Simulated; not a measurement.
Starting geometry of a relaxation of a model of amorphous In9Ga9Zn9O38Ti, as a machine-learned potential (CHGNet) left it. It is a model cell: composition and starting density were chosen by hand, and all elements were melted together.

```
CELL_PARAMETERS angstrom
      9.41138     0.00000     0.00000
      0.00000     9.41138     0.00000
      0.00000     0.00000     9.41138
ATOMIC_POSITIONS crystal
  In 0.16725 0.75075 0.81489
  In 0.11877 0.91015 0.10729
  In 0.16861 0.85828 0.45884
  In 0.77706 0.73480 0.96473
  In 0.53250 0.66520 0.60662
  In 0.90406 0.17551 0.57619
  In 0.85082 0.83942 0.66193
  In 0.71609 0.40261 0.41309
  In 0.37820 0.45287 0.32461
  Ga 0.11781 0.35886 0.76689
  Ga 0.28058 0.13504 0.55635
  Ga 0.86648 0.70563 0.27062
  Ga 0.05318 0.53212 0.03688
  Ga 0.95985 0.23888 0.01776
  Ga 0.29982 0.15283 0.90621
  Ga 0.75638 0.44666 0.79225
  Ga 0.44383 0.91324 0.78573
  Ga 0.69270 0.07675 0.87198
  Zn 0.05296 0.55317 0.49095
  Zn 0.07292 0.23741 0.30813
  Zn 0.39482 0.13725 0.25150
  Zn 0.36172 0.73999 0.25536
  Zn 0.51351 0.29171 0.67582
  Zn 0.56392 0.91067 0.12696
  Zn 0.81285 0.04905 0.25765
  Zn 0.58030 0.31774 0.05679
  Zn 0.39999 0.55013 0.94064
  O  0.06473 0.36692 0.13817
  O  0.61055 0.89012 0.93237
  O  0.38232 0.23097 0.06431
  O  0.09535 0.07809 0.49776
  O  0.30095 0.93777 0.63087
  O  0.57244 0.42606 0.87503
  O  0.51404 0.78688 0.41036
  O  0.05166 0.73582 0.61343
  O  0.95669 0.82394 0.87282
  O  0.75949 0.84165 0.17336
  O  0.19114 0.51274 0.86707
  O  0.23816 0.61875 0.40539
  O  0.50936 0.46438 0.52382
  O  0.73876 0.64198 0.74510
  O  0.58568 0.04532 0.27023
  O  0.99762 0.08824 0.15318
  O  0.02247 0.81724 0.29709
  O  0.29903 0.26048 0.71518
  O  0.92603 0.41225 0.88390
  O  0.60446 0.87517 0.65513
  O  0.83846 0.05094 0.74750
  O  0.28309 0.95011 0.92418
  O  0.86430 0.23972 0.36362
  O  0.09974 0.19228 0.88135
  O  0.42844 0.58814 0.14200
  O  0.75761 0.18897 0.02006
  O  0.27193 0.25859 0.37655
  O  0.48557 0.12741 0.51687
  O  0.73048 0.32306 0.63730
  O  0.29172 0.93526 0.26225
  O  0.03526 0.37295 0.59177
  O  0.78662 0.96948 0.46933
  O  0.57051 0.35488 0.25791
  O  0.87006 0.59020 0.10593
  O  0.84244 0.58847 0.42579
  O  0.39652 0.70698 0.78741
  O  0.50831 0.11361 0.81530
  O  0.15813 0.70344 0.04548
  Ti 0.58597 0.96640 0.46461
```

All values below come from PBE, scalar-relativistic without spin-orbit coupling (plane waves to 420 eV, PAW). Sampling: the zone centre alone; Fermi-Dirac width 0.02 eV; no spin polarisation. The cell may change its volume and shape.

Cut-offs for bonds: In-In 3.12 Å, In-Ga 2.90 Å, In-Zn 2.90 Å, In-O 2.68 Å, In-Ti 3.12 Å, Ga-Ga 2.68 Å, Ga-Zn 2.68 Å, Ga-O 2.48 Å, Ga-Ti 2.90 Å, Zn-Zn 2.68 Å, Zn-O 2.60 Å, Zn-Ti 2.90 Å, O-O 1.58 Å, O-Ti 2.49 Å, Ti-Ti 3.12 Å. Two cations that share two anions don't count as bonded, nor two that share one unless they lie closer than In-In 3.04 Å, In-Ga 2.82 Å, In-Zn 2.82 Å, In-Ti 3.04 Å, Ga-Ga 2.61 Å, Ga-Zn 2.61 Å, Ga-Ti 2.82 Å, Zn-Zn 2.61 Å, Zn-Ti 2.82 Å, Ti-Ti 3.04 Å.

**Question.** What does the relaxation do?

**Answer.** The energy falls by 21 meV/atom in 22 steps, and the largest force component goes from 0.31 to 0.017 eV/Å. The run converged. The volume changes by +1.6 %, to 846.6 Å³ (the energy change holds a step of up to some meV/atom where a fresh plane-wave basis is taken at the new cell). Stress components of up to 0.1 GPa stay. Mean coordination at one set of cut-offs (metal atoms count anions alone where O, N, F or Cl are present): In 5.44 to 5.44, Ga 4.78 to 4.67, Zn 4.33 to 4.67, O 3.58 to 3.66, Ti 5.00 to 6.00.

**Question.** Which 12 atoms move most, and how (Å, apart from the cell's own change and a common shift)?

**Answer.** 
```tsv
atom	dx	dy	dz
Zn22	-1.01	-0.49	-0.45
Zn24	-0.37	-0.76	0.85
O32	0.43	0.21	-0.62
O57	0.08	-0.39	-0.31
O55	0.29	0.37	-0.02
Zn21	0.38	0.21	-0.11
O39	-0.16	-0.26	-0.17
Ga17	0.16	-0.09	0.27
O49	-0.15	0.00	-0.25
Ti66	-0.17	0.12	0.18
Ga11	0.14	0.16	-0.17
O37	-0.15	-0.16	0.17
```
